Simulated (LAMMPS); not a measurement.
Consider a symmetric tilt boundary about [001] in Al (fcc), boundary plane (13 6 0) of one grain on (13 -6 0) of the other (0 K).

Level of theory: classical force field (static), pair style eam, file Al_jnp.eam (LAMMPS).

```yaml
boundary energy (lowest found): 0.673 J/m²
excess_volume: 0.32 Å
"Σ": 205
rotation_about_the_axis: 49.55 °
disorientation (full cubic symmetry): 40.45 °
largest_excess_energy_of_an_atom: 0.29 eV
lattice constant at 0 K: 3.988 Å
cost: roughly 100 core-seconds
```

Potential: file Al_jnp.eam of the LAMMPS distribution; its header cites Jacobsen, Norskov and Puska, Phys Rev B, 35, 7423 (1987).
